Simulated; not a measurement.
# What tensor shear ε_xz = +0.86 % does to Sc

Consider Sc in the hcp (Mg type) structure (space group P6_3/mmc, No. 194; a = 3.3179 Å, c = 5.1860 Å; relaxed with 0.1 eV smearing). Axes: x lies along a and z along c of the hexagonal cell.

Modification: a pure shear with ε_xz = ε_zx = 0.0086; the atoms relax in the strained cell.

The values are results of an electronic-structure code, PBE, PAW, cutoff 420 eV, without spin-orbit coupling, not measurements. Γ-centred 20×20×11 mesh, Fermi–Dirac width 0.1 eV.

The space group becomes C2/c (No. 15) (base: P6_3/mmc (No. 194)) and the shortest interatomic distance decreases by 0.023 Å to 3.201 Å. The energy grows by 0.7 meV/atom and the pressure (mean of the normal stresses, compression positive) is still 0.0 GPa. The band gap remains zero and the stress (xx, yy, zz, yz, xz, xy; compression positive) amounts to (0.0, 0.0, 0.0, 0.0, -0.5, 0.0) GPa.

Final structure:

```yaml
crystal:
  lattice:
    - [3.31794, 0.00000, 0.02853]
    - [-1.65897, 2.87342, -0.01427]
    - [0.04460, 0.00000, 5.18600]
  atoms:
    - { symbol: Sc, position: [0.66667, 0.33333, 0.75000] }
    - { symbol: Sc, position: [0.33333, 0.66667, 0.25000] }
```

Stability against distortions was not tested. All final runs are without spin polarisation.
